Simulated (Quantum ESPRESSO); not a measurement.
Quantum ESPRESSO run on Ti₃Sn (Fm-3m, 4 atoms in the cell): self-consistent single point

Computed with PBEsol, SSSP 1.1.2 efficiency (PBE) pseudopotentials (plane waves; Quantum ESPRESSO 7.5).

Input:

```fortran
&CONTROL
 calculation = 'scf'
 prefix = 'Ti3Sn'
 outdir = './tmp'
 pseudo_dir = './'
 tprnfor = .true.
 tstress = .true.
/
&SYSTEM
 ibrav = 0
 nat = 4
 ntyp = 3
 ecutwfc = 50
 ecutrho = 400
 occupations = 'smearing'
 smearing = 'cold'
 degauss = 0.0073499
 nspin = 2
 starting_magnetization(2) = 0.083
 input_dft = 'pbesol'
/
&ELECTRONS
 conv_thr = 1.0d-10
 mixing_beta = 0.5
/
ATOMIC_SPECIES
Ti1   47.8670  ti_pbe_v1.4.uspp.F.UPF
Ti2   47.8670  ti_pbe_v1.4.uspp.F.UPF
Sn   118.7100  Sn_pbe_v1.uspp.F.UPF
CELL_PARAMETERS {angstrom}
   0.0000000000     3.3052000000     3.3052000000
   3.3052000000     0.0000000000     3.3052000000
   3.3052000000     3.3052000000     0.0000000000
ATOMIC_POSITIONS {angstrom}
Ti1   4.9578000000    4.9578000000    4.9578000000
Ti1   1.6526000000    1.6526000000    1.6526000000
Ti2   0.0000000000    0.0000000000    0.0000000000
Sn    3.3052000000    3.3052000000    3.3052000000
K_POINTS {automatic}
5 5 5  0 0 0
```

The program printed (abridged):

```
     Message from routine setup:
     using ibrav=0 with symmetry is DISCOURAGED, use correct ibrav instead
     G-vector sticks info
     --------------------
     sticks:   dense  smooth     PW     G-vecs:    dense   smooth      PW
     Sum        2161    1069    313                65955    23289    3719

     bravais-lattice index     =            0
     lattice parameter (alat)  =       8.8331  a.u.
     unit-cell volume          =     487.3263 (a.u.)^3
     number of atoms/cell      =            4
     number of atomic types    =            3
     number of electrons       =        50.00
     number of Kohn-Sham states=           30
     kinetic-energy cutoff     =      50.0000  Ry
     charge density cutoff     =     400.0000  Ry
     scf convergence threshold =      1.0E-10
     mixing beta               =       0.5000
     number of iterations used =            8  plain     mixing
     Exchange-correlation= PBESOL
                           (   1   4  10   8   0   0   0)

     crystal axes: (cart. coord. in units of alat)
               a(1) = (   0.000000   0.707107   0.707107 )
               a(2) = (   0.707107   0.000000   0.707107 )
               a(3) = (   0.707107   0.707107   0.000000 )

     reciprocal axes: (cart. coord. in units 2 pi/alat)
               b(1) = ( -0.707107  0.707107  0.707107 )
               b(2) = (  0.707107 -0.707107  0.707107 )
               b(3) = (  0.707107  0.707107 -0.707107 )

     ./ti_pbe_v1.4.uspp.F.UPF
     Pseudo is Ultrasoft + core correction, Zval = 12.0
     Using radial grid of  851 points,  6 beta functions with:
     Q(r) pseudized with  6 coefficients,  rinner =    1.000   1.000   1.000
                                                       1.000   1.000

     ./ti_pbe_v1.4.uspp.F.UPF
     Pseudo is Ultrasoft + core correction, Zval = 12.0
     Using radial grid of  851 points,  6 beta functions with:
   [... lines left out ...]
     atomic species   magnetization
     Ti1             0.000
     Ti2             0.083
     Sn              0.000

     48 Sym. Ops., with inversion, found

   Cartesian axes

     site n.     atom                  positions (alat units)
         1        Ti1    tau(   1) = (   1.0606602   1.0606602   1.0606602  )
         2        Ti1    tau(   2) = (   0.3535534   0.3535534   0.3535534  )
         3        Ti2    tau(   3) = (   0.0000000   0.0000000   0.0000000  )
         4        Sn     tau(   4) = (   0.7071068   0.7071068   0.7071068  )

     number of k points=    10  Marzari-Vanderbilt smearing, width (Ry)=  0.0073
                       cart. coord. in units 2pi/alat
        k(    1) = (   0.0000000   0.0000000   0.0000000), wk =   0.0080000
        k(    2) = (   0.1414214   0.1414214  -0.1414214), wk =   0.0640000
        k(    3) = (   0.2828427   0.2828427  -0.2828427), wk =   0.0640000
   [... 7 lines left out ...]

     Dense  grid:    65955 G-vectors     FFT dimensions: (  60,  60,  60)

     Smooth grid:    23289 G-vectors     FFT dimensions: (  40,  40,  40)

     Initial potential from superposition of free atoms

     starting charge      45.9998, renormalised to      50.0000

     negative rho (up, down):  1.839E-03 1.740E-03
     Self-consistent Calculation

     iteration #  1     ecut=    50.00 Ry     beta= 0.50
     Davidson diagonalization with overlap
     ethr =  1.00E-02,  avg # of iterations =  4.3

     negative rho (up, down):  1.771E-03 2.378E-03

     total energy              =    -519.26825845 Ry
     estimated scf accuracy    <       3.27967020 Ry

     total magnetization       =     1.00 Bohr mag/cell
     absolute magnetization    =     1.07 Bohr mag/cell

     iteration #  2     ecut=    50.00 Ry     beta= 0.50
     Davidson diagonalization with overlap
     ethr =  6.56E-03,  avg # of iterations =  2.5

     negative rho (up, down):  8.103E-04 1.576E-03

     total energy              =    -519.85151212 Ry
     estimated scf accuracy    <       0.48236736 Ry

     total magnetization       =     0.67 Bohr mag/cell
     absolute magnetization    =     0.74 Bohr mag/cell

     iteration #  3     ecut=    50.00 Ry     beta= 0.50
     Davidson diagonalization with overlap
     ethr =  9.65E-04,  avg # of iterations =  5.5

   [... lines left out ...]
     absolute magnetization    =     0.53 Bohr mag/cell

   [... 18 blocks of this kind left out ...]

     iteration # 22     ecut=    50.00 Ry     beta= 0.50
     Davidson diagonalization with overlap
     ethr =  6.02E-12,  avg # of iterations =  3.5

     negative rho (up, down):  4.751E-04 1.192E-03

     total energy              =    -520.08811022 Ry
     estimated scf accuracy    <          3.6E-10 Ry

     total magnetization       =     1.54 Bohr mag/cell
     absolute magnetization    =     1.64 Bohr mag/cell

     iteration # 23     ecut=    50.00 Ry     beta= 0.50
     Davidson diagonalization with overlap
     ethr =  7.12E-13,  avg # of iterations =  4.5

     negative rho (up, down):  4.751E-04 1.192E-03

     Magnetic moment per site  (integrated on atomic sphere of radius R)
     atom   1 (R=0.253)  charge= 10.4703  magn=  0.1984
     atom   2 (R=0.253)  charge= 10.4703  magn=  0.1984
     atom   3 (R=0.253)  charge= 10.5000  magn=  0.8102
     atom   4 (R=0.253)  charge= 11.9620  magn= -0.0251
     End of self-consistent calculation

 ------ SPIN UP ------------

          k = 0.0000 0.0000 0.0000 (  2891 PWs)   bands (ev):

   -42.8468 -42.7789 -42.6839 -19.2068 -19.2068 -19.2068 -19.1525 -19.1525
   -19.1525 -18.9038 -18.9038 -18.9038  -7.0552  -7.0552  -7.0552  -7.0154
    -7.0154   4.4612  11.3313  11.3313  11.3313  12.2109  12.2109  13.4530
    13.4530  13.4530  15.5807  15.8406  15.8406  15.8406

          k = 0.1414 0.1414-0.1414 (  2893 PWs)   bands (ev):

   -42.8364 -42.7814 -42.6918 -19.2412 -19.2345 -19.2345 -19.1294 -19.1294
   -19.0961 -18.9284 -18.8992 -18.8992  -7.0586  -7.0554  -7.0554  -7.0139
    -7.0139   4.8374  10.5004  11.2305  11.2305  12.6191  12.6191  13.1815
    13.3875  13.3875  15.0948  15.3974  15.3974  16.2942

   [... 8 blocks of this kind left out ...]

 ------ SPIN DOWN ----------

          k = 0.0000 0.0000 0.0000 (  2891 PWs)   bands (ev):

   -42.6487 -42.6145 -42.0111 -18.9868 -18.9868 -18.9868 -18.9313 -18.9313
   -18.9313 -18.3025 -18.3025 -18.3025  -7.0625  -7.0625  -7.0625  -7.0202
    -7.0202   4.5603  11.4966  11.4966  11.4966  12.3944  12.3944  14.1257
    14.1257  14.1257  15.9258  16.0608  16.0608  16.0609

          k = 0.1414 0.1414-0.1414 (  2893 PWs)   bands (ev):

   -42.6442 -42.6171 -42.0131 -19.0008 -18.9885 -18.9885 -18.9347 -18.9347
   -18.9155 -18.3070 -18.2975 -18.2975  -7.0659  -7.0627  -7.0627  -7.0186
    -7.0186   4.9238  10.6902  11.3826  11.3826  12.8221  12.8221  13.7815
    14.0013  14.0013  15.3785  15.5988  15.5988  16.6122

   [... 8 blocks of this kind left out ...]

     the Fermi energy is    13.9084 ev

!    total energy              =    -520.08811022 Ry
     estimated scf accuracy    <          4.9E-11 Ry
     smearing contrib. (-TS)   =       0.00056642 Ry
     internal energy E=F+TS    =    -520.08867664 Ry

     The total energy is F=E-TS. E is the sum of the following terms:
     one-electron contribution =    -157.92730413 Ry
     hartree contribution      =     103.77754278 Ry
     xc contribution           =    -100.89255235 Ry
     ewald contribution        =    -365.04636294 Ry

     total magnetization       =     1.54 Bohr mag/cell
     absolute magnetization    =     1.64 Bohr mag/cell

     convergence has been achieved in  23 iterations

     negative rho (up, down):  4.751E-04 1.192E-03

     Forces acting on atoms (cartesian axes, Ry/au):

     atom    1 type  1   force =     0.00000000   -0.00000000   -0.00000000
   [... zero for the other atoms too ...]

     Total force =     0.000000     Total SCF correction =     0.000000

     negative rho (up, down):  4.751E-04 1.192E-03
          total   stress  (Ry/bohr**3)                   (kbar)     P=      -49.58
  -0.00033702  -0.00000000   0.00000000          -49.58       -0.00        0.00
  -0.00000000  -0.00033702   0.00000000           -0.00      -49.58        0.00
  -0.00000000   0.00000000  -0.00033702           -0.00        0.00      -49.58

   JOB DONE.
```

The run converged in 23 iterations.

The starting cell comes from a database of computed structures (which also holds hypothetical and non-ambient phases and stackings), without a prior relaxation at this level. This cubic cell is not the known hexagonal phase of Ti₃Sn. Only one of the three Ti atoms was given a starting moment, and all three end with parallel moments. Antiparallel orders among them were not tried. With a pressure of about -5 GPa the cell is away from its equilibrium volume at this level.

Cost on one core of a shared machine: roughly 2 min.
